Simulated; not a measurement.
## AgBr: pressure series

The reference is AgBr in the rock salt structure (space group Fm-3m, No. 225).

```yaml
crystal:
  lattice:
    - [0.00000, 2.89217, 2.89217]
    - [2.89217, 0.00000, 2.89217]
    - [2.89217, 2.89217, 0.00000]
  atoms:
    - { symbol: Ag, position: [0.00000, 0.00000, 0.00000] }
    - { symbol: Br, position: [0.50000, 0.50000, 0.50000] }
```

Cell and atoms are relaxed at each pressure.

Computed with r2SCAN, no SOC.

Candidates:
(a) pressure −1 GPa
(b) pressure 0.3 GPa
(c) pressure 0.7 GPa
(d) pressure 1.5 GPa

Before the change:

- Smallest direct gap = 3.20 eV

Q: Order them by smallest direct gap, lowest first.

A: (a) pressure −1 GPa (3.12 eV), (b) pressure 0.3 GPa (3.23 eV), (c) pressure 0.7 GPa (3.26 eV), (d) pressure 1.5 GPa (3.31 eV)

Load acts through the strain it causes; cell and atoms are relaxed under it. No phonon test of stability was made.
